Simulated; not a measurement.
Consider a 32-atom cell of (Al,Ga)As started in the zinc blende structure, site fractions Al 0.750, Ga 0.250, short-range order -0.06 in the first shell of the mixed sites (0 is random, a negative value favours unlike neighbours), space group P1 at the end. Its relaxed geometry:

```
CELL_PARAMETERS angstrom
     -5.73545     5.73542     5.73546
      5.73541    -5.73542     5.73541
      5.73544     5.73540    -5.73546
ATOMIC_POSITIONS crystal
  Ga 0.99962 0.24974 0.74971
  Al 0.00002 0.50002 0.50003
  Al 0.00003 0.74999 0.25001
  Al 0.25009 0.00001 0.74996
  Al 0.99996 0.00001 0.00006
  Al 0.24999 0.25002 0.50002
  Ga 0.24990 0.49995 0.25023
  Al 0.50002 0.74997 0.75011
  Ga 0.24993 0.75027 0.00000
  Al 0.50002 0.00006 0.49996
  Al 0.49997 0.25003 0.24999
  Al 0.75003 0.50002 0.75000
  Al 0.50029 0.49999 0.00001
  Ga 0.74997 0.74995 0.49993
  Al 0.74998 0.99997 0.25001
  Al 0.75004 0.25000 0.99997
  As 0.25079 0.50005 0.00007
  As 0.24997 0.74997 0.74937
  As 0.24997 0.99995 0.50000
  As 0.49992 0.24999 0.99999
  As 0.25003 0.24940 0.24995
  As 0.49996 0.50004 0.74998
  As 0.49999 0.75060 0.50053
  As 0.74999 0.99998 0.99992
  As 0.50062 0.00052 0.25065
  As 0.74948 0.24999 0.75004
  As 0.75001 0.49943 0.50005
  As 0.99942 0.74995 0.99995
  As 0.74993 0.75002 0.24944
  As 0.00063 0.00007 0.75067
  As 0.00004 0.25000 0.49943
  As 0.99941 0.50004 0.24995
```

The mixing enthalpy is taken against the end members in the zinc blende type, relaxed in the same cell and mesh.

All values below come from PBE (plane waves to 420 eV, PAW). Scalar-relativistic, without spin–orbit coupling; PBE gaps are too small against experiment. Its k-point mesh 3×3×3, Fermi–Dirac width 0.01 eV.

```csv
end member,weight,volume per atom (Å³),PBE gap (eV)
AlAs,0.750,23.52,1.51
GaAs,0.250,23.70,0.16
```

Problem. Work out the alloy's volume and bond lengths from the geometry above, and predict its mixing enthalpy and gap.

Solution. 
| Item | Result |
|---|---|
| volume per atom | 23.58 Å³ |
| Al–As bonds | 2.482 Å on average, from 2.479 to 2.485 (48) |
| As–Ga bonds | 2.488 Å on average, from 2.487 to 2.490 (16) |
| mixing enthalpy per site of the mixed sublattice | 5 meV |
| departure of the mean lattice parameter from Vegard's line | under 0.15 %, inside the noise of the relaxations |
| PBE gap over the mesh and listed points off it | 1.30 eV |
